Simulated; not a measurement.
Given:

End structure of Cl on the unreconstructed (0001) surface of Ti2AlC (top plane Al), one in a 1x1 cell, started at the site 'top Al':

```xyz
10
Lattice="3.0660 0.0000 0.0000 -1.5330 2.6552 0.0000 0.0000 0.0000 33.0000" Properties=species:S:1:pos:R:3 pbc="T T T"
Al     0.0000     1.7702     9.6722
Ti     1.5330     0.8851    11.9086
C      0.0000     0.0000    13.0707
Ti     0.0000     1.7702    14.2091
Al     1.5330     0.8851    16.5015
Ti     0.0000     1.7702    18.7868
C      0.0000     0.0000    19.9378
Ti     1.5330     0.8851    21.0709
Al     0.0000     1.7702    23.2713
Cl     0.0000     1.7702    25.3761
```

Set-up: 10 atoms, 13.7 Å thick at the start under the adsorbate; mesh 10x10x1; 0.1 eV smearing; dipole correction on; 4 atoms held, the rest relaxed; start symmetry kept, larger cells not searched; no spin, no spin-orbit, no U, no dispersion correction.

Negative values mean binding.

### Question
What adsorption energy against ½ Cl2(g) does PBE give?

### Answer
-35.4 kcal/mol

### Question
What work function of the top face does PBE give?

### Answer
6.22 eV

### Question
What change of the top face's work function, against the clean slab, does PBE give?

### Answer
2.04 eV
